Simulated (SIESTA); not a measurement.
**A self-consistent single point of CdSe (P6_3mc, 8 atoms in the cell) with SIESTA**

Method: GGA PBE, numerical atomic orbitals DZP, PseudoDojo PBE standard norm-conserving potentials (rewritten from UPF to PSML) run with SIESTA.

Input:

```
# files in the folder: Cd.psml Se.psml (PseudoDojo PBE standard)
SystemName  CdSe
SystemLabel CdSe

NumberOfAtoms                8
NumberOfSpecies              2
%block ChemicalSpeciesLabel
  1 48 Cd
  2 34 Se
%endblock ChemicalSpeciesLabel
LatticeConstant              1.0 Ang
%block LatticeVectors
     4.363146000    0.000000000    0.000000000
    -2.181573000    3.778595000    0.000000000
     0.000000000    0.000000000   14.283821000
%endblock LatticeVectors
AtomicCoordinatesFormat      Bohr
%block AtomicCoordinatesAndAtomicSpecies
     0.000000000    0.000000000    0.000000000  1
     0.000000000    0.000000000   13.496254852  1
     4.122579613    2.380167515   20.249240929  1
    -0.000004123    4.760342171    6.752986078  1
     0.000000000    0.000000000   21.922236681  2
     0.000000000    0.000000000    8.425981829  2
     4.122579613    2.380167515   15.204610791  2
    -0.000004123    4.760342171    1.708355939  2
%endblock AtomicCoordinatesAndAtomicSpecies

XC.functional                GGA
XC.authors                   PBE
PAO.BasisSize                DZP
PAO.EnergyShift              0.005 Ry
MeshCutoff                   350 Ry
%block kgrid.MonkhorstPack
    4   0   0  0.0
    0   4   0  0.0
    0   0   1  0.0
%endblock kgrid.MonkhorstPack
OccupationFunction           MP
OccupationMPOrder            0
ElectronicTemperature        0.136 eV

MaxSCFIterations             150
SCF.Mixer.Method             Pulay
SCF.Mixer.Weight             0.2
SCF.Mixer.History            6
SCF.DM.Tolerance             1.0E-04
Diag.ParallelOverK           true
WriteForces                  true
```

Output (repeated stretches shortened):

```
reinit: Reading from file input.fdf

reinit: System Name: CdSe
reinit: System Label: CdSe

coor:   Atomic-coordinates input format  =     Cartesian coordinates
coor:                                            (in Bohr units)

siesta: Atomic coordinates (Bohr) and species
siesta:      0.00000   0.00000   0.00000  1        1
siesta:      0.00000   0.00000  13.49625  1        2
siesta:      4.12258   2.38017  20.24924  1        3
siesta:     -0.00000   4.76034   6.75299  1        4
siesta:      0.00000   0.00000  21.92224  2        5
siesta:      0.00000   0.00000   8.42598  2        6
siesta:      4.12258   2.38017  15.20461  2        7
siesta:     -0.00000   4.76034   1.70836  2        8

siesta: System type = bulk

initatomlists: Number of atoms, orbitals, and projectors:      8   148   144

siesta: ******************** Simulation parameters ****************************
redata: Spin configuration                          = none
redata: Time-Reversal Symmetry                      = T
redata: Number of Atomic Species                    =        2
redata: Mesh Cutoff                                 =   350.0000 Ry
redata: Net charge of the system                    =     0.0000 |e|
redata: Min. number of SCF Iter                     =        0
redata: Max. number of SCF Iter                     =      150
redata: SCF convergence failure will abort job
redata: SCF mix quantity                            = Hamiltonian
redata: Mix DM or H after convergence               =   F
redata: Recompute H after scf cycle                 =   F
redata: Mix DM in first SCF step                    =   T
redata: No kicks to SCF
redata: DM Mixing Weight for Kicks                  =     0.5000
redata: Require Harris convergence for SCF          =   F
redata: Harris energy tolerance for SCF             =     0.000100 eV
redata: Require DM convergence for SCF              =   T
   [... lines left out ...]
diag: Used triangular part                          = Lower
diag: Absolute tolerance                            =  0.100E-15
diag: Orthogonalization factor                      =  0.100E-05
diag: Memory factor                                 =  1.0000

superc: Internal auxiliary supercell:     5 x     5 x     3  =      75
superc: Number of atoms, orbitals, and projectors:    600  11100  10800

                        Single-point calculation

superc: Internal auxiliary supercell:     5 x     5 x     3  =      75
superc: Number of atoms, orbitals, and projectors:    600  11100  10800

outcell: Unit cell vectors (Ang):
        4.363146    0.000000    0.000000
       -2.181573    3.778595    0.000000
        0.000000    0.000000   14.283821

outcell: Cell vector modules (Ang)   :    4.363146    4.363146   14.283821
outcell: Cell angles (23,13,12) (deg):     90.0000     90.0000    120.0000
outcell: Cell volume (Ang**3)        :    235.4911
new_DM -- step:     1
Initializing Density Matrix...

Attempting to read DM from file... Failed...
DM filled with atomic data:

InitMesh: MESH = 48 x 48 x 162 = 373248
InitMesh: Mesh cutoff (required, used) =   350.000   355.503 Ry

stepf: Methfessel-Paxton step function
       Using Hermite-Gauss polynomials of order  0
        iscf     Eharris(eV)        E_KS(eV)     FreeEng(eV)     dDmax    Ef(eV) dHmax(eV)
   scf:    1   -32249.450812   -32271.368452   -32271.368452  1.562898 -3.965648  9.631767
   scf:    2   -32281.219885   -32276.830994   -32276.830994  0.172484 -4.036171  4.947549
   scf:    3   -32279.441148   -32278.640808   -32278.640815  0.169814 -4.091262  0.586734
   scf:    4   -32278.365309   -32278.540233   -32278.540245  0.056636 -4.353267  1.404663
   scf:    5   -32278.712245   -32278.646541   -32278.646547  0.040652 -4.231906  0.229244
   scf:    6   -32278.650896   -32278.648939   -32278.648945  0.005059 -4.224727  0.107313
   scf:    7   -32278.649841   -32278.649616   -32278.649623  0.005047 -4.215790  0.013572
   scf:    8   -32278.649534   -32278.649578   -32278.649585  0.000571 -4.214608  0.028530
   scf:    9   -32278.649654   -32278.649629   -32278.649636  0.001241 -4.216575  0.000078
   scf:   10   -32278.649629   -32278.649629   -32278.649636  0.000002 -4.216573  0.000032
SCF Convergence by DM+H criterion
max |DM_out - DM_in|         :     0.0000022445
max |H_out - H_in|      (eV) :     0.0000316781
SCF cycle converged after 10 iterations

Using DM_out to compute the final energy and forces

siesta: E_KS(eV) =           -32278.6496

siesta: E_KS - E_eggbox =    -32278.6496

siesta: Atomic forces (eV/Ang):
     1   -0.000072    0.000041   -0.002578
     2    0.000072   -0.000041   -0.002578
     3   -0.000081    0.000046   -0.025783
     4    0.000081   -0.000046   -0.025784
     5    0.000071   -0.000041    0.092488
     6   -0.000071    0.000041    0.092487
     7   -0.000057    0.000033   -0.060443
     8    0.000057   -0.000033   -0.060444
   Tot   -0.000000   -0.000000    0.007365
   Max    0.092488
   Res    0.032760    sqrt( Sum f_i^2 / 3N )
   Max    0.092488    constrained

Stress tensor Voigt[x,y,z,yz,xz,xy] (kbar):       -8.77       -8.50       -4.67       -0.00       -0.00        0.23
(Free)E + p*V (eV/cell)   -32277.5748
Target enthalpy (eV/cell)   -32278.6496

siesta: Program's energy decomposition (eV):
siesta: Ebs     =     -5282.936705
siesta: Eions   =     41290.228910
siesta: Ena     =      4261.187685
siesta: Ekin    =     15251.582621
siesta: Enl     =     -5329.453813
siesta: Eso     =         0.000000
siesta: Edftu   =         0.000000
siesta: DEna    =       100.238710
siesta: DUscf   =         2.923906
siesta: DUext   =         0.000000
siesta: Ex      =     -4998.123362
siesta: Ec      =      -276.776467
siesta: Exc     =     -5274.899829
siesta: Eharris =    -32278.649629
siesta: Etot    =    -32278.649629
siesta: FreeEng =    -32278.649636

siesta: Atomic forces (eV/Ang):
siesta:      1   -0.000072    0.000041   -0.002578
siesta:      2    0.000072   -0.000041   -0.002578
siesta:      3   -0.000081    0.000046   -0.025783
siesta:      4    0.000081   -0.000046   -0.025784
siesta:      5    0.000071   -0.000041    0.092488
siesta:      6   -0.000071    0.000041    0.092487
siesta:      7   -0.000057    0.000033   -0.060443
siesta:      8    0.000057   -0.000033   -0.060444
siesta: ----------------------------------------
siesta:    Tot   -0.000000   -0.000000    0.007365

siesta: Stress tensor (static) (eV/Ang**3):
siesta:    -0.005473    0.000145   -0.000000
siesta:     0.000145   -0.005306   -0.000000
siesta:    -0.000000   -0.000000   -0.002913

siesta: Cell volume =        235.491096 Ang**3

siesta: Pressure (static):
siesta:                Solid            Molecule  Units
siesta:           0.00004971          0.00004178  Ry/Bohr**3
siesta:           0.00456415          0.00383608  eV/Ang**3
siesta:           7.31256952          6.14608181  kBar
```

The run converged in 10 iterations.

The starting cell was generated: these elements placed on a structure prototype, without a prior relaxation; it need not be a known phase or ordering of this composition. Values carry the incompleteness of an atom-centred basis.

Cost on one core of a shared machine: roughly 40 s.
